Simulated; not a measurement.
**Question.** Name crystals whose electron-phonon coupling λ lies between 0.22 and 0.34 and whose resistivity at 300 K lies between 14.5 and 23 μΩ·cm, by PBEsol, DFPT electron-phonon coupling, linearised Boltzmann equation run with an electronic-structure code.

**Answer.** Many crystals can fit; among those computed here:
- LuRh3B (Pm-3m): 0.25, 22 μΩ·cm
- ZrAg (P4/nmm): 0.27, 14.8 μΩ·cm
- YRh3B (Pm-3m): 0.25, 21 μΩ·cm

Metals; harmonic phonons alone scatter; means over directions. Halving the electron mesh moves these values by up to 5 %; q meshes are mostly untested. Some of the runs warned that the eigensolver left states short of its tolerance. Spin-orbit coupling is left out.

Formula and space group known from diffraction (Crystallography Open Database), not checked to be the room-temperature form: LuRh3B (Pm-3m), YRh3B (Pm-3m), ZrAg (P4/nmm). The missing spin-orbit coupling matters most for LuRh3B (Pm-3m).
